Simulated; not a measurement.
Consider this model of amorphous Ge₁₂Sb₁₂Te₃₀Sc₃. The frame is taken from the quench, at a set temperature of 300 K (mean kinetic temperature of the stretch 313 K), run with the CHGNet potential and a short-range wall. The volume is set by the preparation, not predicted. It is a model cell: composition and starting density were chosen by hand, and all elements were melted together. The stretch lasted under a few ps.

```
ScGe4Sb4Te10
1.0
   12.19724     0.00000     0.00000
    0.00000    12.19724     0.00000
    0.00000     0.00000    12.19724
Ge Sb Te Sc
12 12 30 3
Cartesian
  9.82708   1.59902   0.26723
  0.45876   6.61027  10.27565
  8.46741   7.28958   5.98934
  5.96321   9.98268   5.96619
  6.81061   6.47747   3.56635
  5.57810   0.01104  11.59060
  5.07098   2.79969  10.16346
  3.37875   7.61144   7.21870
  6.19587   9.22192   0.22388
 10.65065  10.08534   3.75995
  1.44380  10.21640   4.72552
  6.27415   2.66679   2.58031
  1.59947   4.30582  11.95020
 11.04669  10.30523   9.82937
  3.83293   6.31549   2.05034
  5.23858   8.61250   3.87730
  8.00239   0.83094   7.40987
  6.35865   5.26523   6.14832
 10.82598   2.02425   4.15140
  0.28535   0.44618   1.18096
  2.28687   5.28565   8.32482
  9.85885   4.79495   5.89835
  4.76858  12.06888   7.28405
 11.17756   3.31539   8.72328
  6.56255   0.92149   4.89168
  1.38370   9.08271  10.14814
  6.80600   2.86641  12.15489
  5.74368  11.21011   1.96301
  0.16585   5.86340   1.78008
 11.29460   8.05287   5.51010
  8.31342   4.09259   3.27298
 10.86302   0.79713   6.98433
  7.24766   6.62093  11.48286
  9.30540  11.79512   2.32493
  2.81026   1.50054   0.22995
  4.06607   3.85219   3.80306
 10.44019   3.92089  11.57989
  2.57604   7.62700   4.40214
  0.54590   9.94056   1.89295
  9.97772   8.59449  11.89448
  3.58727   8.58848   0.66804
  1.49370   0.71318   4.20245
  0.02899   1.06916  10.19329
  8.68769  11.96433  10.30895
  8.55649   8.50576   2.78450
  3.31637   2.71784   7.70988
  8.41394  10.15935   7.14372
  0.26214   4.18665   5.11451
  7.44996   3.52823   8.31882
  2.37955  10.40062   7.54546
  5.99137   7.32119   7.94003
 10.42834   6.85474   8.83497
  5.59401  10.29624   9.90245
  3.96804   5.41384  10.92937
  9.30710   6.15734   1.17980
  8.13500   8.62741   9.64998
  1.37152   3.20391   2.46156
```

These are PBE-D3(BJ), scalar-relativistic without spin-orbit coupling, PAW (unnamed code default set, large-core Te) (plane waves to 420 eV) values and carry that method's errors. Sampling: one k-point at (1/4, 1/4, 1/4); Fermi-Dirac width 0.05 eV; collinear spin, started from a total moment of 1 μB (the moments died out). One k-point is coarse where levels lie close to the Fermi energy, as here: forces can move by some tenths of an eV/Å on a denser mesh.

Question: What static pressure (without the ions' kinetic part) does the frame have on this sampling and cutoff?

Answer: 3.5 kbar

Question: List the forces that the calculation returns.

Answer: 
```tsv
atom	Fx	Fy	Fz
Ge1	-0.84	-1.04	-0.31
Ge2	0.12	-0.33	-0.02
Ge3	0.42	0.43	-0.27
Ge4	0.41	0.60	1.05
Ge5	-0.17	-0.11	-0.27
Ge6	-0.04	1.49	0.75
Ge7	-0.66	0.21	-1.11
Ge8	-0.44	0.34	-0.31
Ge9	0.07	-0.85	-0.30
Ge10	0.64	-0.69	0.20
Ge11	-0.57	-0.10	-0.02
Ge12	-1.06	-0.77	-0.03
Sb13	-0.70	-0.25	-0.28
Sb14	-0.07	0.28	-0.56
Sb15	0.49	-1.36	0.28
Sb16	-0.30	0.34	-0.77
Sb17	-0.20	0.09	0.39
Sb18	-0.06	-0.93	-0.22
Sb19	-0.06	-0.37	0.13
Sb20	-0.14	0.40	0.14
Sb21	-0.25	-0.30	0.29
Sb22	-0.51	0.04	0.61
Sb23	-0.09	0.37	-0.05
Sb24	-0.29	-0.12	-0.40
Te25	-0.33	-0.50	0.05
Te26	1.04	0.15	0.23
Te27	0.94	0.11	0.62
Te28	0.03	0.66	0.18
Te29	-0.48	0.20	0.53
Te30	0.34	0.43	0.20
Te31	1.41	0.42	0.01
Te32	0.40	0.37	-0.14
Te33	-0.31	-0.53	0.37
Te34	-0.35	1.19	0.10
Te35	0.40	-0.15	0.17
Te36	-0.53	-0.42	-0.06
Te37	0.09	1.37	-0.17
Te38	0.02	-0.45	0.25
Te39	-0.10	-0.94	0.16
Te40	-0.02	0.60	-0.17
Te41	-0.11	1.36	-1.03
Te42	0.04	0.74	0.07
Te43	0.36	-0.61	-0.41
Te44	-0.60	0.60	0.91
Te45	-0.17	-0.61	-0.09
Te46	-0.02	-0.03	0.01
Te47	0.41	-0.97	-0.42
Te48	0.94	0.12	0.04
Te49	-0.01	0.51	0.41
Te50	0.02	0.16	0.11
Te51	-0.10	0.46	0.45
Te52	-0.59	-0.33	-0.75
Te53	-0.37	-1.42	-0.72
Te54	0.68	0.18	-0.70
Sc55	0.28	-0.53	0.11
Sc56	0.40	0.60	0.12
Sc57	0.60	-0.08	0.64
```
(forces in eV/Å)
